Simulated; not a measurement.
What uniaxial strain ε_zz = +1.50 % does to BP

The parent structure is BP in the zinc blende structure (space group F-43m, No. 216; a = 4.548 Å). Axes: x, y, z lie along the cube axes.

Now apply this change: the cell is stretched by 1.50 % along z with no lateral relaxation; the atoms relax in the strained cell.

Calculations: PBE (PAW, no spin-orbit coupling). Γ-centred 12×12×12 mesh, Fermi–Dirac width 0.05 eV.

- Volume per atom = 11.94 Å³ (base 11.76 Å³)
- Shortest interatomic distance = 1.979 Å (base 1.969 Å)
- Energy relative to the base (free energy F) = +2.8 meV/atom
- Pressure (mean of the normal stresses, compression positive) = -2.34 GPa (base 0.01 GPa)
- Band gap = 1.16 eV (base 1.25 eV)
- Gap character = indirect, Γ → k = (0, 0.417, 0.417) in the run's primitive reciprocal basis
- Electron mass = 1.2 mₑ along k, 0.23 mₑ across (off the special points) (base 1.3 mₑ along k, 0.23 mₑ across (off the special points))
- Valence-band top at Γ (three highest levels, from the VBM) = 0.00, 0.00, -0.15 eV (base 0.00, 0.00, 0.00 eV)
- Valley order (the lowest conduction-band minima on the path, energy above the VBM, named in the base's zone) = a point along [010], about 1.1 Å⁻¹ from Γ 1.17 eV; a point along [001], about 1.1 Å⁻¹ from Γ 1.36 eV (base a point along ⟨100⟩, about 1.2 Å⁻¹ from Γ 1.25 eV)
- Stress (xx, yy, zz, yz, xz, xy; compression positive) = (-1.01, -1.01, -5.00, 0.00, 0.00, 0.00) GPa

Cost of the whole job for the changed cell (relaxation, final SCF and bands): very roughly 11 core-seconds.

Masses are band curvatures over ±0.01 Å⁻¹ around the edge. Along k means along the line from Γ to the band edge. No phonon test of stability was made. Labels are those of the standard path for the cell's own space group.
